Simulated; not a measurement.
Start from WC (space group P-6m2, No. 187; a = 2.922 Å, c = 2.846 Å; relaxed with 0.1 eV smearing). Axes: x lies along a and z along c of the hexagonal cell.

Computed with plane-wave PAW DFT at the PBE level (unnamed code 420 eV), scalar-relativistic without spin-orbit coupling.

Strains are applied to the cell and any free atomic positions relax.

One change was made to it. Results:

The shortest interatomic distance drops by 0.005 Å to 2.202 Å; the energy increases by 0.3 meV/atom.

Q: Which change produced these results?
A. tensor shear ε_xz = +1.71 %
B. tensor shear ε_xz = +2.00 %
C. tensor shear ε_xz = +0.29 %
D. tensor shear ε_xz = +1.14 %

A: C, tensor shear ε_xz = +0.29 %. For comparison, the energy relative to the base in the other runs: tensor shear ε_xz = +1.71 % gives +11 meV/atom; tensor shear ε_xz = +1.14 % gives +5.1 meV/atom; tensor shear ε_xz = +2.00 % gives +16 meV/atom.

No phonon test of stability was made. The final runs are not spin-polarised.
